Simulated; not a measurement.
Consider this model of amorphous Ge30S30. The frame is taken from the quench, at a set temperature of 300 K (mean kinetic temperature of the stretch 300 K), run with the CHGNet potential and a short-range wall. The volume is set by the preparation, not predicted. It is a model cell: composition and starting density were chosen by hand, and all elements were melted together. Levels lie close to the Fermi energy in this frame, and no moments were tried. The stretch lasted under a few ps.

```yaml
crystal:
  lattice:
    - [11.59675, 0.00000, 0.00000]
    - [0.00000, 11.59675, 0.00000]
    - [0.00000, 0.00000, 11.59675]
  atoms:
    - { symbol: Ge, position: [0.92832, 0.68698, 0.81182] }
    - { symbol: Ge, position: [0.48073, 0.48512, 0.33724] }
    - { symbol: Ge, position: [0.16226, 0.19694, 0.48885] }
    - { symbol: Ge, position: [0.24170, 0.64641, 0.98835] }
    - { symbol: Ge, position: [0.49997, 0.32701, 0.10090] }
    - { symbol: Ge, position: [0.93031, 0.39527, 0.57443] }
    - { symbol: Ge, position: [0.53125, 0.43758, 0.87680] }
    - { symbol: Ge, position: [0.43731, 0.13016, 0.34700] }
    - { symbol: Ge, position: [0.38770, 0.65984, 0.46152] }
    - { symbol: Ge, position: [0.51325, 0.10860, 0.86229] }
    - { symbol: Ge, position: [0.37675, 0.32740, 0.61304] }
    - { symbol: Ge, position: [0.75395, 0.93081, 0.99799] }
    - { symbol: Ge, position: [0.41531, 0.96981, 0.11080] }
    - { symbol: Ge, position: [0.35789, 0.93519, 0.48613] }
    - { symbol: Ge, position: [0.88570, 0.27190, 0.40848] }
    - { symbol: Ge, position: [0.97116, 0.80579, 0.15179] }
    - { symbol: Ge, position: [0.98543, 0.99440, 0.49293] }
    - { symbol: Ge, position: [0.82787, 0.56394, 0.30601] }
    - { symbol: Ge, position: [0.25505, 0.98088, 0.72045] }
    - { symbol: Ge, position: [0.58355, 0.29557, 0.32807] }
    - { symbol: Ge, position: [0.04716, 0.98121, 0.89823] }
    - { symbol: Ge, position: [0.61490, 0.49743, 0.53020] }
    - { symbol: Ge, position: [0.98672, 0.47186, 0.93683] }
    - { symbol: Ge, position: [0.48205, 0.64290, 0.12296] }
    - { symbol: Ge, position: [0.83916, 0.42369, 0.79432] }
    - { symbol: Ge, position: [0.08748, 0.45676, 0.29782] }
    - { symbol: Ge, position: [0.57439, 0.79794, 0.77886] }
    - { symbol: Ge, position: [0.76860, 0.85666, 0.53941] }
    - { symbol: Ge, position: [0.60774, 0.80908, 0.25076] }
    - { symbol: Ge, position: [0.06413, 0.21000, 0.79288] }
    - { symbol: S, position: [0.30739, 0.09773, 0.20277] }
    - { symbol: S, position: [0.82794, 0.74624, 0.99289] }
    - { symbol: S, position: [0.35811, 0.47637, 0.16647] }
    - { symbol: S, position: [0.39859, 0.95909, 0.92864] }
    - { symbol: S, position: [0.12442, 0.34100, 0.64516] }
    - { symbol: S, position: [0.42152, 0.53435, 0.62454] }
    - { symbol: S, position: [0.70658, 0.70350, 0.65473] }
    - { symbol: S, position: [0.94325, 0.86340, 0.63620] }
    - { symbol: S, position: [0.41880, 0.65392, 0.90781] }
    - { symbol: S, position: [0.38799, 0.30063, 0.93628] }
    - { symbol: S, position: [0.13291, 0.83749, 0.01297] }
    - { symbol: S, position: [0.81872, 0.09835, 0.47039] }
    - { symbol: S, position: [0.81438, 0.78628, 0.34323] }
    - { symbol: S, position: [0.98250, 0.55359, 0.46757] }
    - { symbol: S, position: [0.91380, 0.02800, 0.05511] }
    - { symbol: S, position: [0.68157, 0.98129, 0.80568] }
    - { symbol: S, position: [0.97179, 0.58103, 0.16051] }
    - { symbol: S, position: [0.60479, 0.30145, 0.53568] }
    - { symbol: S, position: [0.77094, 0.29209, 0.25424] }
    - { symbol: S, position: [0.26291, 0.80867, 0.62230] }
    - { symbol: S, position: [0.62938, 0.47459, 0.04409] }
    - { symbol: S, position: [0.53666, 0.79697, 0.45670] }
    - { symbol: S, position: [0.60644, 0.01503, 0.14264] }
    - { symbol: S, position: [0.05127, 0.22932, 0.30561] }
    - { symbol: S, position: [0.12114, 0.57883, 0.83135] }
    - { symbol: S, position: [0.37232, 0.80113, 0.20547] }
    - { symbol: S, position: [0.09453, 0.31555, 0.97393] }
    - { symbol: S, position: [0.30581, 0.31601, 0.41239] }
    - { symbol: S, position: [0.43215, 0.05054, 0.63756] }
    - { symbol: S, position: [0.86055, 0.22660, 0.78160] }
```

These are PBE, scalar-relativistic without spin-orbit coupling (plane waves to 420 eV, PAW) values and carry that method's errors. Sampling: one k-point at (1/4, 1/4, 1/4); Fermi-Dirac width 0.05 eV; no spin polarisation. One k-point is coarse where levels lie close to the Fermi energy, as here: forces can move by some tenths of an eV/Å on a denser mesh.

**Question.** What static pressure (without the ions' kinetic part) does the frame have on this sampling and cutoff?

**Answer.** 9.1 kbar

**Question.** Which atoms bear the largest forces, and how large is the r.m.s. force component?

**Answer.** Ge25 (2.12 eV/Å along [-0.71, -0.25, -0.66]), Ge15 (1.60 eV/Å along [-0.11, -0.94, -0.33]), S34 (1.59 eV/Å along [-0.47, -0.34, -0.82]), Ge6 (1.58 eV/Å along [-0.02, 0.59, 0.81]), Ge13 (1.57 eV/Å along [0.19, -0.14, 0.97]), Ge23 (1.55 eV/Å along [0.77, -0.19, 0.61]), Ge30 (1.35 eV/Å along [-0.34, 0.16, 0.93]), S58 (1.33 eV/Å along [1.00, 0.02, 0.01]). The r.m.s. component is 0.54 eV/Å.
